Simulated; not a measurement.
Structures of equal composition on the (100) surface of rock-salt TiC: Ru on all Ti sites of the second plane; Ru on all Ti sites of the top plane. The slabs share one bottom face, and each structure is named by its start. These are constructed structures in small cells; real faces may alloy, dewet or reconstruct in larger ones, and not all known structures of the face are among them. Slabs of about 13 Å with all that they carry, Fermi-Dirac smearing of 0.1 eV. Bottom of the slabs: a bare face, its two planes held. Relaxed from the named starts with such symmetry as they have, on meshes of like density; energies extrapolated to zero smearing; no spin-orbit coupling, no U. Spin-polarised runs, if any, are marked in brackets, and their order is one that fits the cell; the others ran without spin.

Host crystal: rock-salt TiC, a metal or without a clear band gap (PBE).

The numbers are results of PBE (plane waves to 420 eV, PAW), not measurements.

Problem. Rank these by energy per 1x1 cell (lowest first), as PBE gives it.

Solution. Ru on all Ti sites of the top plane (0.000 eV), Ru on all Ti sites of the second plane (0.401 eV)
